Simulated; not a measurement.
# Input and output of a self-consistent single point for SiS2 (C2, 6 atoms in the cell) (unnamed code)

Computed with PBE (plane waves, PAW; the unnamed code).

Input as run:

Unnamed-code input:
```yaml
# SiS2
crystal:
  lattice:
    - [-2.860317, 4.885898, 2.760483]
    - [2.860317, -4.885898, 2.760483]
    - [2.860317, 4.885898, -2.760483]
  atoms:
    - { symbol: Si, position: [0.759056, 0.759056, 0.000000] }
    - { symbol: Si, position: [0.250000, 0.250000, 0.000000] }
    - { symbol: S, position: [0.884750, 0.798560, 0.683310] }
    - { symbol: S, position: [0.115250, 0.201440, 0.316690] }
    - { symbol: S, position: [0.615250, 0.298560, 0.913810] }
    - { symbol: S, position: [0.384750, 0.701440, 0.086190] }
basis:
  ecutwfc: 30.9 Ry
kpoints:
  mp_grid: { grid: [4, 4, 4] }
hamiltonian:
  xc: pbe
  pseudopotentials: { kind: paw }
scf:
  occupations: { method: fermi_dirac, width: 0.0007 Ry }
output:
  forces: true
  eigenvalues: true
  stress: true
```

Output, abridged:

```
WARN dft: RAYON_NUM_THREADS=1 ignored (pool sized by the plan → 1); use --threads N
Pseudopotentials: kind: paw
Pseudopotential: Si, paw, valence charge 4
Pseudopotential: S, paw, valence charge 6
Crystal: 6 atoms, lattice volume = 154.313 Å³
Basis set: ecut = 420.4159175005146 eV, 3053 PW (Γ), exchange–correlation on 90×90×90 points (8 copies of the dense FFT grid, shifted against one another)
Bands: 22, of which v1, the nominal top of the filled ones, is band 16 counted from 1 (15 counted from 0)
Symmetry: 2 space group operations
Space group: C2 (ITA 5), of the structure as read, at distance tolerance 5.4e-5 Å
k-points: 24 of 64 (time reversal used)
Initial density: superposition of atomic densities (neutral atoms: chi_scale 0, normalization atom), corrected by the library's trained network
Initial wavefunctions: pseudopotential atomic-orbital guess
Eigensolver: davidson
Functional: x = pbe(κ = 0.804, μ = 0.2195149727645171), c = pbe(β = 0.06672455060314922)
SCF iter   1: F=—  HF=-4883.802778 eV  |F-HF|=—  |Δ(HF+E_count)|=         —  Δρ=1.18e-3  dr2=1.18e-3  ethr=1.77e-3  ⟨swp⟩=8.0  Hψ=3300  notcnv=0
all-band conjugate gradients solve this SCF's bands
preconditioner: auto → Resta (q_TF=auto, 2.099 Å⁻¹)
SCF iter   2: F=—  HF=-4883.799073 eV  |F-HF|=—  |Δ(HF+E_count)|=   3.71e-3  Δρ=6.53e-4  dr2=3.85e-4  ethr=3.70e-6  ⟨swp⟩=3.0  Hψ=1242  notcnv=0  defer=38
SCF iter   3: F=—  HF=-4883.799724 eV  |F-HF|=—  |Δ(HF+E_count)|=   6.52e-4  Δρ=2.73e-4  dr2=5.09e-5  ethr=1.20e-6  ⟨swp⟩=2.0  Hψ=866  notcnv=0  defer=38
SCF iter   4: F=—  HF=-4883.800014 eV  |F-HF|=—  |Δ(HF+E_count)|=   2.90e-4  Δρ=5.60e-5  dr2=8.88e-6  ethr=1.59e-7  ⟨swp⟩=2.0  Hψ=951  notcnv=0  defer=38
SCF iter   5: F=—  HF=-4883.800020 eV  |F-HF|=—  |Δ(HF+E_count)|=   5.68e-6  Δρ=1.86e-5  dr2=1.52e-6  ethr=2.77e-8  ⟨swp⟩=2.1  Hψ=751  notcnv=0  defer=38
SCF iter   6: F=-4883.800020 eV  HF=-4883.800020 eV  |F-HF|=1.23e-8  |Δ(HF+E_count)|=   3.44e-7  Δρ=3.26e-6  dr2=3.08e-8  ethr=3.13e-10  ⟨swp⟩=8.9  Hψ=2702  notcnv=0
SCF 1 converged in 6 iterations: F = -4883.800020 eV  dr2 = 3.08e-8
SCF converged after 6 iterations
Free energy (F): -4883.800020 eV
Harris-Foulkes:  -4883.800020 eV  (|F-HF|=1.23e-8)
Internal energy: -4883.800020 eV  (E = F + TS)
E sigma→0 (E₀):  -4883.800020 eV
Fermi energy:    4.006084 eV
--- Per-component energies (eV) ---
  E_band       = -96.164321
  E_kinetic    = 516.118648
  E_local      = -920.956104  (includes V_loc(G=0)·N_el)
  E_nonlocal   = 164.369186
  E_hartree    = 307.585515
  E_xc         = -500.918963
  E_vxc        = -445.763375  (∫ρ·V_xc dr)
  E_paw        = -3427.051622  (= ΣΔE_a)
  E_vpaw       = -25.106219  (= ΣTr[D̂ρ^β])
  E_aug_tail   = 0.000017  (compensation charges beyond the density's cutoff)
  E_ewald      = -1022.946698
  E_smearing   = -0.000000  (= −TS)
  E_closure    = 0.000000  (closes the sum)
  Σ components = -4883.800020   (vs F -4883.800020, Δ=0.00e0)
--- Forces (eV/Å), atoms counted from 1 ---
  atom   1  Si     0.00000000     0.00000000    -1.27275246
  atom   2  Si     0.00000000     0.00000000     0.42795130
  atom   3  S     -0.62439852    -0.59278627     0.22573628
  atom   4  S      0.62439852     0.59278627     0.22573628
  atom   5  S     -0.24829432     0.24707903     0.19666300
  atom   6  S      0.24829432    -0.24707903     0.19666300
  max |Σ_I F_I| component: 2.61e-6 eV/Å
--- Stress (GPa, compression-positive) ---
        2.931924       0.870681       0.000000
        0.870681       2.930261       0.000000
        0.000000       0.000000       3.523291
  P = ⅓ Tr σ = 3.1285 GPa (31.285 kbar)
  The stress holds the Pulay correction. Without it, at fixed plane waves, as pw.x and ABINIT print it: P = 3.1197 GPa
--- Band table (eV; the first three rows and the last of 24) ---
  k-point 0: bands = ["-12.2034", "-10.0590", "-9.5690", "-9.2772", "-5.1111", "-3.3749", "-2.2562", "-1.4697", "-1.2584", "-0.3299", "-0.2345", "0.5984", "0.8406", "1.5954", "1.7457", "2.0975", "6.2157", "6.5701", "6.6509", "7.9888", "8.5574", "8.9173"]
  k-point 1: bands = ["-12.1545", "-10.0643", "-9.6616", "-9.3034", "-5.1235", "-3.1737", "-2.2778", "-1.3413", "-1.3033", "-0.4104", "-0.0666", "0.7408", "0.8517", "0.9362", "1.6836", "2.3174", "6.6856", "6.6966", "7.0806", "7.5366", "8.0760", "8.5744"]
  k-point 2: bands = ["-12.1023", "-10.0680", "-9.7589", "-9.3289", "-5.1354", "-2.9530", "-2.2615", "-1.3762", "-1.1650", "-0.4994", "0.1991", "0.3082", "0.6209", "1.1243", "1.5490", "2.4837", "6.5916", "7.1439", "7.3168", "7.4494", "7.8879", "8.7827"]
  k-point 23: bands = ["-12.0824", "-10.0762", "-9.7277", "-9.4344", "-5.2237", "-2.9154", "-1.8978", "-1.1802", "-0.9679", "0.0800", "0.2618", "0.3736", "0.5259", "0.5675", "1.0971", "2.3221", "5.5471", "6.5945", "6.8527", "7.5666", "7.5701", "8.5701"]
```

The run converged in 6 iterations.

The starting cell comes from a database of computed structures (which also holds hypothetical and non-ambient phases and stackings), without a prior relaxation at this level. Its lattice was rescaled by up to half a per cent. One atom was moved a little off its site on purpose. With a pressure of about 3 GPa the cell is away from its equilibrium volume at this level. Forces in this geometry exceed 1 eV/Å. The unnamed code's pressure includes its estimate of the finite-basis (Pulay) stress.
